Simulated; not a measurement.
Surface: Si(100) 2x1 dimer surface, one row of 4 dimers, 5 layers, bottom layer H-capped and fixed, every top atom capped by H; cell 7.7 x 15.3 Å; two neighbouring H replaced by OH; about 5 Å thick over the host's atoms, 24 atoms held; the lower dihydride is canted and the layers over it are shifted sideways by a few tenths of an Å, alike in all states. Calculation: PBE-D3(BJ) (plane waves to 420 eV, PAW). Sampling: 2x1x1 k points. The slab states were run without spin polarisation. Results hold for this slab, coverage and mesh. All energies are electronic energies at 0 K, without vibrations. Each state was relaxed from one prepared geometry.

End state of this step: BH3 exchanges a ligand with a surface O-H group and H2 forms. Atoms near the product:

```
atom    x (Å)  y (Å)   z (Å)
------  -----  -----  ------
Si(1)   9.341  4.473   7.608
Si(3)   4.074  4.471   7.608
Si(5)   8.713  6.394   6.400
Si(7)   4.701  6.384   6.391
H(30)   8.817  4.438   9.012
H(31)   4.609  4.450   9.010
Si(32)  9.321  8.323   7.618
O(62)   4.584  8.292   9.190
H(63)   6.459  6.026   9.685
O(64)   8.839  8.342   9.218
H(65)   8.045  8.877   9.397
B(a0)   5.610  8.909   9.804
H(a1)   5.762  8.762  10.987
H(a2)   7.160  6.301   9.685
H(a3)   6.368  9.609   9.148
```

**Question.** What energy does it take to move H2 into the gas, one a cell, with the surface relaxed behind it, and what are its closest contacts before it leaves?

**Answer.** 0.09 eV. Its closest contacts to the rest of the cell: H(63)...H(31) 2.52 Å, H(a2)...H(30) 2.58 Å, H(a2)...O(64) 2.68 Å.

Here BH3 is the monomer.
